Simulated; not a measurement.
Start of a relaxation of (SrTiO3)4/(KTaO3)4 cubic perovskite (001) superlattice on SrTiO3 +3.0% (untilted, as the cell's symmetry holds it, where a distortion can lie lower):

```yaml
crystal:
  lattice:
    - [4.05457, 0.00000, 0.00000]
    - [0.00000, 4.05457, 0.00000]
    - [0.00000, 0.00000, 31.44192]
  atoms:
    - { symbol: Sr, position: [0.00000, 0.00000, 0.00000] }
    - { symbol: O, position: [0.50000, 0.50000, 0.00000] }
    - { symbol: Ti, position: [0.50000, 0.50000, 0.06128] }
    - { symbol: O, position: [0.50000, 0.00000, 0.06128] }
    - { symbol: O, position: [0.00000, 0.50000, 0.06128] }
    - { symbol: Sr, position: [0.00000, 0.00000, 0.12257] }
    - { symbol: O, position: [0.50000, 0.50000, 0.12257] }
    - { symbol: Ti, position: [0.50000, 0.50000, 0.18385] }
    - { symbol: O, position: [0.50000, 0.00000, 0.18385] }
    - { symbol: O, position: [0.00000, 0.50000, 0.18385] }
    - { symbol: Sr, position: [0.00000, 0.00000, 0.24514] }
    - { symbol: O, position: [0.50000, 0.50000, 0.24514] }
    - { symbol: Ti, position: [0.50000, 0.50000, 0.30642] }
    - { symbol: O, position: [0.50000, 0.00000, 0.30642] }
    - { symbol: O, position: [0.00000, 0.50000, 0.30642] }
    - { symbol: Sr, position: [0.00000, 0.00000, 0.36771] }
    - { symbol: O, position: [0.50000, 0.50000, 0.36771] }
    - { symbol: Ti, position: [0.50000, 0.50000, 0.42899] }
    - { symbol: O, position: [0.50000, 0.00000, 0.42899] }
    - { symbol: O, position: [0.00000, 0.50000, 0.42899] }
    - { symbol: K, position: [0.00000, 0.00000, 0.49149] }
    - { symbol: O, position: [0.50000, 0.50000, 0.49149] }
    - { symbol: Ta, position: [0.50000, 0.50000, 0.55521] }
    - { symbol: O, position: [0.50000, 0.00000, 0.55521] }
    - { symbol: O, position: [0.00000, 0.50000, 0.55521] }
    - { symbol: K, position: [0.00000, 0.00000, 0.61892] }
    - { symbol: O, position: [0.50000, 0.50000, 0.61892] }
    - { symbol: Ta, position: [0.50000, 0.50000, 0.68264] }
    - { symbol: O, position: [0.50000, 0.00000, 0.68264] }
    - { symbol: O, position: [0.00000, 0.50000, 0.68264] }
    - { symbol: K, position: [0.00000, 0.00000, 0.74635] }
    - { symbol: O, position: [0.50000, 0.50000, 0.74635] }
    - { symbol: Ta, position: [0.50000, 0.50000, 0.81007] }
    - { symbol: O, position: [0.50000, 0.00000, 0.81007] }
    - { symbol: O, position: [0.00000, 0.50000, 0.81007] }
    - { symbol: K, position: [0.00000, 0.00000, 0.87378] }
    - { symbol: O, position: [0.50000, 0.50000, 0.87378] }
    - { symbol: Ta, position: [0.50000, 0.50000, 0.93750] }
    - { symbol: O, position: [0.50000, 0.00000, 0.93750] }
    - { symbol: O, position: [0.00000, 0.50000, 0.93750] }
```

Method: PBE (plane waves to 420 eV, PAW). Spin–orbit coupling is left out; the runs are not spin-polarised. Its k-point mesh 9×9×1, Fermi–Dirac width 0.05 eV.

Held fixed: cell quantities a, b, angles; free forces relaxed under 0.02 eV/Å.

Question: What does it relax into, and how much energy is released?

Answer: The energy falls by 1.135 eV, and the end has space group P4mm, which the start had and the run cannot lower.

```yaml
crystal:
  lattice:
    - [4.05457, 0.00000, 0.00000]
    - [0.00000, 4.05457, 0.00000]
    - [0.00000, 0.00000, 31.71353]
  atoms:
    - { symbol: Sr, position: [0.00000, 0.00000, 0.00411] }
    - { symbol: O, position: [0.50000, 0.50000, 0.99836] }
    - { symbol: Ti, position: [0.50000, 0.50000, 0.06316] }
    - { symbol: O, position: [0.50000, 0.00000, 0.05994] }
    - { symbol: O, position: [0.00000, 0.50000, 0.05994] }
    - { symbol: Sr, position: [0.00000, 0.00000, 0.12569] }
    - { symbol: O, position: [0.50000, 0.50000, 0.12128] }
    - { symbol: Ti, position: [0.50000, 0.50000, 0.18619] }
    - { symbol: O, position: [0.50000, 0.00000, 0.18271] }
    - { symbol: O, position: [0.00000, 0.50000, 0.18271] }
    - { symbol: Sr, position: [0.00000, 0.00000, 0.24847] }
    - { symbol: O, position: [0.50000, 0.50000, 0.24420] }
    - { symbol: Ti, position: [0.50000, 0.50000, 0.30889] }
    - { symbol: O, position: [0.50000, 0.00000, 0.30539] }
    - { symbol: O, position: [0.00000, 0.50000, 0.30539] }
    - { symbol: Sr, position: [0.00000, 0.00000, 0.37186] }
    - { symbol: O, position: [0.50000, 0.50000, 0.36709] }
    - { symbol: Ti, position: [0.50000, 0.50000, 0.43045] }
    - { symbol: O, position: [0.50000, 0.00000, 0.42640] }
    - { symbol: O, position: [0.00000, 0.50000, 0.42640] }
    - { symbol: K, position: [0.00000, 0.00000, 0.48966] }
    - { symbol: O, position: [0.50000, 0.50000, 0.49257] }
    - { symbol: Ta, position: [0.50000, 0.50000, 0.55355] }
    - { symbol: O, position: [0.50000, 0.00000, 0.55585] }
    - { symbol: O, position: [0.00000, 0.50000, 0.55585] }
    - { symbol: K, position: [0.00000, 0.00000, 0.61791] }
    - { symbol: O, position: [0.50000, 0.50000, 0.61976] }
    - { symbol: Ta, position: [0.50000, 0.50000, 0.68070] }
    - { symbol: O, position: [0.50000, 0.00000, 0.68305] }
    - { symbol: O, position: [0.00000, 0.50000, 0.68305] }
    - { symbol: K, position: [0.00000, 0.00000, 0.74508] }
    - { symbol: O, position: [0.50000, 0.50000, 0.74693] }
    - { symbol: Ta, position: [0.50000, 0.50000, 0.80793] }
    - { symbol: O, position: [0.50000, 0.00000, 0.81024] }
    - { symbol: O, position: [0.00000, 0.50000, 0.81024] }
    - { symbol: K, position: [0.00000, 0.00000, 0.87161] }
    - { symbol: O, position: [0.50000, 0.50000, 0.87406] }
    - { symbol: Ta, position: [0.50000, 0.50000, 0.93582] }
    - { symbol: O, position: [0.50000, 0.00000, 0.93868] }
    - { symbol: O, position: [0.00000, 0.50000, 0.93868] }
```
